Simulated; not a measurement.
Antifluorite Li2S was calculated with Hartree–Fock (PAW).

Run with plane-wave cutoff 460 eV, 8×8×8 k mesh, Fermi–Dirac smearing 0.01 eV, scalar-relativistic PAW data made under PBE.

Cell (measured lattice):

```
CELL_PARAMETERS angstrom
      0.00000     2.85490     2.85490
      2.85490     0.00000     2.85490
      2.85490     2.85490     0.00000
ATOMIC_POSITIONS crystal
  Li 0.25000 0.25000 0.25000
  Li 0.75000 0.75000 0.75000
  S  0.00000 0.00000 0.00000
```

Question: What does this level give for the band gap and smallest direct gap on the k points sampled?

Answer: 
- band gap = 10.45 eV (on the SCF k mesh) (indirect)
- smallest direct gap on the k points sampled = 11.78 eV

Note: cell and atoms aren't relaxed at this level (pressure 2.1 GPa).

Computed values are for the static lattice.

Computing time: around 2.3 core-minutes (rough).
